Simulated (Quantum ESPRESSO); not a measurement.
Checking a run of Quantum ESPRESSO on I (P1, 4 atoms in the cell). The aim is a self-consistent single point with DFT, PBE, plane waves, GBRV 1.5 ultrasoft (PBE) pseudopotentials.

Cell that was meant: a = 4.3531 Å, b = 4.3531 Å, c = 9.7900 Å, α = 90.00°, β = 90.00°, γ = 113.24°.

Part of the input:

```fortran
 ibrav = 0,
 nat = 4,
 ntyp = 1,
 ecutwfc = 20,
 ecutrho = 100,
 occupations = 'smearing',
 smearing = 'fd',
 degauss = 0.00147,
```

Output, abridged:

```
     G-vector sticks info
     --------------------
     sticks:   dense  smooth     PW     G-vecs:    dense   smooth      PW
   [... lines left out ...]
        k(    1) = (   0.0000000   0.0000000   0.0000000), wk =   0.0400000
        k(    2) = (   0.0000000   0.0000000  -0.2223225), wk =   0.0400000
        k(    3) = (   0.1817567   0.1197544   0.0000000), wk =   0.0800000
   [... 23 lines left out ...]

     Dense  grid:    19417 G-vectors     FFT dimensions: (  27,  27,  60)

     Smooth grid:    13879 G-vectors     FFT dimensions: (  24,  24,  54)

     Initial potential from superposition of free atoms

     starting charge      27.9996, renormalised to      28.0000
     Self-consistent Calculation

     iteration #  1     ecut=    20.00 Ry     beta= 0.70

     Threshold (ethr) on eigenvalues was too large:
     Diagonalizing with lowered threshold

     total energy              =    -262.56099821 Ry
     estimated scf accuracy    <       0.06116568 Ry

     iteration #  2     ecut=    20.00 Ry     beta= 0.70

     total energy              =    -262.54728925 Ry
     estimated scf accuracy    <       0.10018319 Ry

     iteration #  3     ecut=    20.00 Ry     beta= 0.70

     total energy              =    -262.57090847 Ry
     estimated scf accuracy    <       0.03530993 Ry

   [... 7 blocks of this kind left out ...]

     iteration # 11     ecut=    20.00 Ry     beta= 0.70

     total energy              =    -262.57655625 Ry
     estimated scf accuracy    <          3.7E-11 Ry

     iteration # 12     ecut=    20.00 Ry     beta= 0.70
     End of self-consistent calculation

     the Fermi energy is     3.3630 ev

!    total energy              =    -262.57655625 Ry
     estimated scf accuracy    <          1.7E-12 Ry
     smearing contrib. (-TS)   =      -0.00000000 Ry
     internal energy E=F+TS    =    -262.57655625 Ry

     convergence has been achieved in  12 iterations

     Forces acting on atoms (cartesian axes, Ry/au):

     atom    1 type  1   force =    -0.04021411    0.00111275   -0.06964726
     atom    2 type  1   force =    -0.01189475   -0.00198906    0.02999730
     atom    3 type  1   force =     0.01193153   -0.00056708   -0.02269814
     atom    4 type  1   force =     0.04017734    0.00144339    0.06234810

     Total force =     0.116944     Total SCF correction =     0.000003

          total   stress  (Ry/bohr**3)                   (kbar)     P=       12.67
   0.00005095  -0.00000309   0.00021758            7.50       -0.45       32.01
  -0.00000309   0.00007663  -0.00000548           -0.45       11.27       -0.81
   0.00021758  -0.00000548   0.00013085           32.01       -0.81       19.25

   JOB DONE.
```

Q: Can these results be used? Check the input.

A: The run is not sound. The fault is an energy in the wrong unit. A bare number is read in the key's own unit, and eV, Ry (13.6 eV) and Ha (27.2 eV) lie far apart, so the setting ends up far from the one that was meant. To fix it, convert the value to the unit that the key expects. The run converged in 12 iterations without an error; against the sound input the free energy goes up by 6.3 meV/atom, the pressure goes from 1.47 to 1.27 GPa, the largest force moves little (2.063 to 2.068 eV/Å) and the gap on the mesh moves little (0.869 to 0.868 eV).

The sound input it was made from differs as follows (other fixes are possible):
```diff
- ecutwfc = 20,
- ecutrho = 100,
+ ecutwfc = 40,
+ ecutrho = 200,
```

With that input, the run converged in 12 iterations: free energy E − TS -3572.5612 eV; top of the valence band (on the code's own zero) 2.94 eV; gap on the k-point mesh 0.87 eV; pressure 1.47 GPa; largest force (vector length) 2.063 eV/Å (DFT, PBE, plane waves, GBRV 1.5 ultrasoft (PBE) pseudopotentials).

On the sound input: the starting cell has typed, rounded lattice constants, without a prior relaxation at this level. Its atoms were displaced at random from the sites of space group no. 64. Spin-orbit coupling is off. Forces in this geometry exceed 1 eV/Å.
